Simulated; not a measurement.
The starting structures come from a database of crystals and need not be the phases stable at ambient conditions.

Evanescent states of HfSe2 (P-3m1, CdI2 type, 3 atoms a cell, 24.3 Å³ an atom, 2 GPa at this level) along the normal of (100)

These are r2SCAN (plane waves, PAW) values and carry that method's errors.

The gap is the functional's own. No spin-orbit coupling. Mid-gap values are those at the computed energy nearest the middle.

Energies count from the valence-band top; κ is the least over a 8×6 mesh across the current.

```json
[
 {"E (eV)": "0.03", "κ (1/Å)": "0.044", "where": "Γ"},
 {"E (eV)": "0.07", "κ (1/Å)": "0.059", "where": "Γ"},
 {"E (eV)": "0.12", "κ (1/Å)": "0.070", "where": "Γ"},
 {"E (eV)": "0.17", "κ (1/Å)": "___", "where": "Γ"},
 {"E (eV)": "0.23", "κ (1/Å)": "___", "where": "Γ"},
 {"E (eV)": "0.28", "κ (1/Å)": "___", "where": "Γ"},
 {"E (eV)": "0.33", "κ (1/Å)": "___", "where": "Γ"},
 {"E (eV)": "0.38", "κ (1/Å)": "___", "where": "Γ"},
 {"E (eV)": "0.42", "κ (1/Å)": "___", "where": "off Γ"},
 {"E (eV)": "0.47", "κ (1/Å)": "0.081", "where": "off Γ"},
 {"E (eV)": "0.53", "κ (1/Å)": "0.060", "where": "off Γ"},
 {"E (eV)": "0.57", "κ (1/Å)": "0.021", "where": "off Γ"}
]
```

Task: What belongs in the gaps?

Result: 
- 0.17, κ (1/Å): 0.080
- 0.23, κ (1/Å): 0.088
- 0.28, κ (1/Å): 0.095
- 0.33, κ (1/Å): 0.101
- 0.38, κ (1/Å): 0.106
- 0.42, κ (1/Å): 0.096
